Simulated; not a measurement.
## Step by step: energy of one form of C over another

We look at the energy of one form of C over another. The value is E(A) − E(B), in meV per atom.

A: C (I4₁/amd), 4 atoms in the cell; this is a structure built by hand that this text hasn't matched to a measured one.
```
C
1.0
    0.00000    -2.53558     0.00000
    2.53558     0.00000     0.00000
   -1.26779     1.26779     4.32275
C
4
Cartesian
  1.26779   0.00000   1.41648
  0.00000   0.00000   3.57786
  1.26779  -1.26779   0.74489
  1.26779   0.00000   2.90627
```

B: C (graphite, P6₃/mmc), 4 atoms in the cell. Conventional cell: a = b = 2.4650 Å, c = 6.7411 Å, α = β = 90.00°, γ = 120.00°.

The program with PAW potentials; structures come from PBE+D3(BJ) relaxations, nuclei static, no net charge. The program runs with its PAW set soft_1. Other levels take these structures. The lattices are those relaxed with PBE+D3(BJ), so at other levels the solids can be strained, which adds to the spread. A dispersion term (D3(BJ), or D4 for r2SCAN) was computed beside these levels and is taken off wherever the name lacks it. Space groups of crystals are read within 0.01 Å. No phonons were computed, so the higher form may be unstable once its symmetry is let go.

Total energies of the cells in eV, at zero smearing width. They compare only within one column; the weights balance every element.

| cell | atoms | weight | PBE | RPBE |
|---|---|---|---|---|
| A: C (I4₁/amd) | 4 | +1 | -1001.40176 | -1006.43714 |
| B: C (graphite) | 4 | −1 | -1003.71747 | -1008.87321 |

PBE: (-1001.40176) − (-1003.71747) = 2.316 eV; dividing by 4 atoms gives 579 meV/atom.

RPBE: (-1006.43714) − (-1008.87321) = 2.436 eV; dividing by 4 atoms gives 609 meV/atom.

What follows from the PBE value: Against the thermal energy at 300 K, k_BT = 25.9 meV, the difference of 578.9 meV per atom is 22 k_BT. To turn the order at 1000 K, where k_BT = 86.2 meV, the higher one would need 6.7 k_B per atom more entropy.
